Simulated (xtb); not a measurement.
xtb 6.7.1, GFN2-xTB: Hf(OH)2(Me)(Cp) ([CH3][Hf+]([OH])[OH].c1cc[cH-]c1), 19 atoms. The geometry is a generated start, not checked to be a minimum at this level.

method: GFN2-xTB
--acc: 1 (default)
--etemp (K): 300 (default)
detailed input (--input): none: ANC optimiser, Lindh (1995) Hessian, microcycle=20, maxdispl=1.0, hlow=0.01 (default)
basis functions: 52
valence electrons: 50

```xyz
19

Hf     0.1934     0.7127    -0.0400
O      1.0526     1.4849    -1.5213
H      1.1815     2.4302    -1.3967
O      1.1504     1.5939     1.3278
H      2.0005     1.1818     1.5215
C     -1.7090     1.8042    -0.0720
H     -1.5598     2.8549     0.2055
H     -2.4557     1.3962     0.6210
H     -2.1580     1.7999    -1.0749
C      0.7171    -1.4253     1.1391
C      1.4246    -1.4393    -0.0860
C      0.4781    -1.4914    -1.1336
C     -0.8107    -1.4836    -0.5608
C     -0.6626    -1.4441     0.8472
H      1.1527    -1.5352     2.1238
H      2.4943    -1.5667    -0.1990
H      0.7044    -1.6391    -2.1795
H     -1.7372    -1.6545    -1.0910
H     -1.4567    -1.5794     1.5686
```

Charge 0 and multiplicity 1 are set for this test and not shown to be the ground state.

The structure is relaxed from this start with --opt LEVEL for the levels crude, sloppy, loose, lax, normal, tight, vtight, extreme, once each. Up to the end of the extreme run atoms move by at most 1.2 Å along an axis.

**Question.** Choose the cheapest level whose final energy lies within 1 meV of that of extreme.

**Answer.** normal: 44 cycles against 68, ending 0.36 meV above.

```tsv
level	cycles	energy above the extreme run (meV)	gradient norm (eV/Å)
crude	1	43	0.13
sloppy	1	43	0.13
loose	1	43	0.13
lax	34	4.1	0.074
normal	44	0.36	0.030
tight	51	0.056	0.0097
vtight	57	0.040	0.0036
extreme	68	—	0.0017
```
